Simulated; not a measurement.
## Mo_Si in 6H silicon carbide

These are PBE, PAW (plane waves to 420 eV) values and carry that method's errors. Cell: 144 sites, 3×2×1 repeats of a cell of 24 atoms; final energies on a 2×2×1 shifted mesh. Site at the start: a quasi-cubic Si(k) site, of which 6H has two kinds. Finite-size correction: monopole term and site-potential alignment. Dielectric constants: PBE linear response of the host. Host gap at this level: 2.01 eV. A cell of this size leaves errors of a few tenths of an eV. The semilocal functional narrows the gap, so deep levels can fall outside it. Spin–orbit coupling is left out. Each state is the lowest found from its start.

Formation energies E_f are given with the Fermi level at the valence-band maximum. Chemical conditions: C-rich (Δμ(Si) = -0.41 eV, Δμ(Mo) = -0.67 eV, bounded by tetragonal MoSi2; only phases computed here count, gases as isolated molecules at 0 K); Si-rich (Δμ(Si) = 0.00 eV, Δμ(Mo) = -1.49 eV, bounded by tetragonal MoSi2; only phases computed here count, gases as isolated molecules at 0 K). Reference phases: Mo: bcc Mo, Si: silicon.

Charges with a result: +2, +1, 0, −1. Others weren't obtained, and one of them could lie lower, also by skipping a charge.

```
charge         moment (μB)  largest move off a lattice site (Å)  image correction with alignment (eV)  E_f, C-rich (eV)  E_f, Si-rich (eV)  above the lowest spin state (eV)
------  ------------------  -----------------------------------  ------------------------------------  ----------------  -----------------  --------------------------------
+2      not spin-polarised                                 0.10                                  0.82              2.90               4.12                              0.00
+1                     1.0                                 0.14                                  0.27              3.26               4.48                              0.00
0                      2.0                                 0.17                                  0.00              4.16               5.39                              0.00
0†      not spin-polarised                                 0.17                                  0.00              4.71               5.94                              0.55
−1†                    3.0                                 0.18                                  0.00                 –                  –                              0.00
−1†                    3.0                                 0.18                                  0.00                 –                  –                              0.00
```

† Not settled in this cell, so no level is given: charge −1: carriers not clearly localised, level within 0.1 eV of a band edge or past it. The neutral state without spin polarisation is marked too, and isn't used: ε(+1/0) rests on the lower neutral state with 2 μB.

Starting moments that weren't kept: charge −1 began with 1 μB and ended with 3.0.

No other site or start that was run ended lower by more than 0.1 eV.

Transition levels above the valence-band maximum: ε(+2/+1) = 0.35 eV; ε(+1/0) = 0.91 eV. With a charge missing or unsettled, these needn't be thermodynamic levels.

Flagged in the runs: a host whose relaxation on this sampling wasn't shown to rest.
